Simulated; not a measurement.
Consider a periodic stack without vacuum, rock-salt ZrN (0 0 1) on zinc-blende CdTe (0 0 1) (film strained to the substrate, started from cuts of the bulks and a machine-learned relaxation): substrate slab Cd4Te4, film N8Zr8, surface cells [[1, 0], [1, 1]] and [[0, -1], [2, 1]], film strained by +1.9 and +1.9 %, outermost planes Te/Cd and NZr/NZr as cut, which need not be the usual terminations. Its start:

```xyz
24
Lattice="4.6810 0.0000 -0.0305 0.0000 4.6810 0.0317 -1.7151 -0.6195 24.0541" Properties=species:S:1:pos:R:3 pbc="T T T"
Cd    -0.0531     0.0902     6.3456
Cd     2.2452     2.7439     3.0475
Cd     0.3550     0.1471    12.9080
Cd     2.2467     2.4005     9.6523
Te    -0.0904     2.4555     4.7143
Te     1.9899     0.4164     1.3965
Te    -0.0748     2.4901    11.3689
Te     2.2927     0.0749     8.0155
N     -1.3028     0.8544    18.0667
N      1.0384     3.1959    18.0547
N      1.0253     0.8761    15.9618
N      3.3567     3.2035    15.9493
N     -1.3025     0.8493    22.5622
N      1.1142     3.1083    22.5376
N      1.0594     0.8238    20.4631
N     -1.2680     3.1759    20.5001
Zr     1.0392     0.8530    18.1555
Zr    -1.3004     3.1936    18.1805
Zr     3.3606     0.8655    15.8434
Zr     1.0197     3.2066    15.8675
Zr     1.0712     0.8063    22.6927
Zr    -1.2391     3.1774    22.7189
Zr    -1.2794     0.8345    20.3798
Zr     1.0677     3.1689    20.3669
```

The start was prepared with a machine-learned potential, and the result is one local minimum, with the in-plane cell held and forces under 0.04 eV/Å; the film can end far from its bulk form.

The numbers are results of PBE (plane waves to 420 eV, PAW), not measurements. No spin–orbit coupling; the runs are not spin-polarised. Its k-point mesh 7×7×1, Fermi–Dirac width 0.05 eV.

Task: Predict the relaxed interface.

Result: 
| Property | Result |
|---|---|
| period | 23.03 Å |
| heights between the nearest atoms of the two slabs at the two interfaces | 2.80 and 2.90 Å |
| Te–Zr contacts across the interfaces within 1.22 times the sum of covalent radii | 2, mean 3.07 Å |
| Cd–Zr contacts across the interfaces within 1.22 times the sum of covalent radii | 1, mean 3.01 Å |
